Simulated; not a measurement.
```
Co
1.0
    2.49060     0.00000     0.00000
   -1.24530     2.15692     0.00000
    0.00000     0.00000    16.23847
Co
8
Direct
  0.00000   0.00000   0.99942
  0.33333   0.66667   0.12437
  0.66667   0.33333   0.24957
  0.00000   0.00000   0.37490
  0.33333   0.66667   0.50010
  0.66667   0.33333   0.62543
  0.00000   0.00000   0.75063
  0.33333   0.66667   0.87558
```
Starting moments (μB, in the order of the record's atoms Co Co Co Co Co Co Co Co): 1.7 1.7 1.7 1.7 1.7 1.7 1.7 1.7.

These are PBE (plane waves to 420 eV, PAW) values and carry that method's errors. Spin–orbit coupling is left out. Its k-point mesh 27×27×6, Fermi–Dirac width 0.1 eV.

This stack holds a planar fault. Which, and at what energy?

1 × intrinsic fault in 3C of Co (in a parent form that need not be the stable one; started ferromagnetic), layers hcccccch; about -90 mJ/m² each.
